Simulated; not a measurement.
Defect migration in wurtzite BeO: interstitial Li, charge state +1. Computed with PBE, PAW (plane waves to 420 eV).

72-site cell at the relaxed PBE lattice, the Γ point alone, smearing 0.01 eV, spin-restricted, no finite-size correction. Static, classical nuclei. The charge state is imposed; whether it is stable for some Fermi level was not computed. Sites that were not tried may lie lower.

Barriers: single points on a 2×2×2 k-point mesh shifted by half a step along c at the bands' geometries.

The step: Li moves alone to another site; the atom moves 2.20 Å along (0.00, 0.00, -0.50) of the unit cell; the moving atom starts with neighbours 3 Be at 1.93, 3 Be at 2.17; 3 O at 1.78, 3 O at 2.05 Å and ends with 3 Be at 1.93, 3 Be at 2.17; 3 O at 1.78, 3 O at 2.05 Å.

**Question.** Estimate the migration barrier of this step that PBE, PAW returns for this input.

**Answer.** 1.52 eV, the same both ways. At the saddle the moving atom has neighbours 3 Be at 1.83; 3 O at 1.64 Å. The saddle point's order was not checked, and it lies on a symmetry element of the cell, where a band can be held.
